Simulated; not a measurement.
The reference is a 24-atom supercell of MgTe in the wurtzite structure (space group P6_3mc, No. 186) at its relaxed geometry.

```yaml
crystal:
  lattice:
    - [6.84141, -3.94989, -7.41296]
    - [4.56094, 7.89978, 0.00000]
    - [2.28047, -3.94989, 7.41296]
  atoms:
    - { symbol: Mg, position: [0.11078, 0.27794, 0.11177] }
    - { symbol: Mg, position: [0.77745, 0.44461, 0.77843] }
    - { symbol: Mg, position: [0.44412, 0.61128, 0.44510] }
    - { symbol: Mg, position: [0.11078, 0.77794, 0.11177] }
    - { symbol: Mg, position: [0.77745, 0.94461, 0.77843] }
    - { symbol: Mg, position: [0.44412, 0.11128, 0.44510] }
    - { symbol: Mg, position: [0.72189, 0.30572, 0.22288] }
    - { symbol: Mg, position: [0.38856, 0.47239, 0.88955] }
    - { symbol: Mg, position: [0.05523, 0.63905, 0.55621] }
    - { symbol: Mg, position: [0.72189, 0.80572, 0.22288] }
    - { symbol: Mg, position: [0.38856, 0.97239, 0.88955] }
    - { symbol: Mg, position: [0.05523, 0.13905, 0.55621] }
    - { symbol: Te, position: [0.90304, 0.38181, 0.52725] }
    - { symbol: Te, position: [0.56971, 0.54848, 0.19392] }
    - { symbol: Te, position: [0.23637, 0.71515, 0.86059] }
    - { symbol: Te, position: [0.90304, 0.88181, 0.52725] }
    - { symbol: Te, position: [0.56971, 0.04848, 0.19392] }
    - { symbol: Te, position: [0.23637, 0.21515, 0.86059] }
    - { symbol: Te, position: [0.84748, 0.24292, 0.97170] }
    - { symbol: Te, position: [0.51415, 0.40959, 0.63837] }
    - { symbol: Te, position: [0.18082, 0.57626, 0.30503] }
    - { symbol: Te, position: [0.84748, 0.74292, 0.97170] }
    - { symbol: Te, position: [0.51415, 0.90959, 0.63837] }
    - { symbol: Te, position: [0.18082, 0.07626, 0.30503] }
```

Computed with PBEsol (PAW, no spin-orbit coupling).

Before the change:

| Quantity | Result |
|---|---|
| Pressure | 0.0 GPa |

It is then changed as follows: a neutral Sr on a Mg site, atoms relaxed at fixed cell, starting from a slightly rattled geometry.

Q: How does this affect the pressure?

A: The pressure goes from zero to 1.2 GPa.

Q: Predict the new total moment of the cell.

A: The total moment of the cell amounts to 0.0 μB.

Q: What happens to the largest displacement of a host atom from its site in the perfect cell?

A: The largest displacement of a host atom from its site in the perfect cell is 0.55 Å.

The cell is small, so the values are those of an ordered compound at a high defect concentration; dilute-limit values will differ. Seeded moments were not kept for Sr on a Mg site. The defect cell is spin-polarised and ends with 0.0 μB.
